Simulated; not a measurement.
Surface: Si(111) 1x1 surface, 6 top atoms, 3 bilayers, bottom bilayer H-capped and fixed, every top atom capped by H; cell 11.5 x 6.6 Å; two neighbouring H replaced by SH; about 7 Å thick over the host's atoms, 18 atoms held. Calculation: PBE-D3(BJ) (plane waves to 420 eV, PAW). k mesh 1 x 2 x 1. The slab states were run without spin polarisation. No spin-orbit coupling. Slab thickness, cell and mesh are as stated and are not converged limits. Energies are static: no zero-point or thermal part. Each state was relaxed from one prepared geometry.

One TMI a cell is brought to Si(111):H with two SH. Relaxed result near the molecule:

| atom | x (Å) | y (Å) | z (Å) |
|---|---|---|---|
| H(14) | 11.526 | 0.003 | 11.030 |
| H(44) | 7.612 | -0.010 | 11.014 |
| H(45) | 9.591 | 3.433 | 11.009 |
| S(46) | 5.728 | 3.209 | 11.640 |
| H(47) | 5.882 | 4.538 | 11.855 |
| H(49) | 12.085 | 3.202 | 11.776 |
| In(a0) | 7.857 | 2.587 | 13.755 |
| C(a1) | 8.053 | 4.763 | 13.902 |
| H(a2) | 7.099 | 5.246 | 14.144 |
| H(a3) | 8.774 | 5.019 | 14.691 |
| H(a4) | 8.433 | 5.172 | 12.957 |
| C(a5) | 9.601 | 1.481 | 13.016 |
| H(a6) | 10.486 | 2.129 | 12.989 |
| H(a7) | 9.803 | 0.624 | 13.670 |
| H(a8) | 9.418 | 1.096 | 12.005 |
| C(a9) | 6.218 | 1.501 | 14.711 |
| H(a10) | 6.601 | 0.935 | 15.570 |
| H(a11) | 5.433 | 2.185 | 15.052 |
| H(a12) | 5.782 | 0.787 | 14.000 |

### Question
What is the adsorption energy against the free TMI and the slab before, and how much of it is dispersion?

### Answer
-0.61 eV (negative: bound); the D3 term gives -0.55 eV of it. Its closest contacts to the rest of the cell: H(a6)...H(49) 2.28 Å, H(a8)...H(44) 2.34 Å, H(a6)...H(45) 2.53 Å.

Here TMI is trimethylindium.
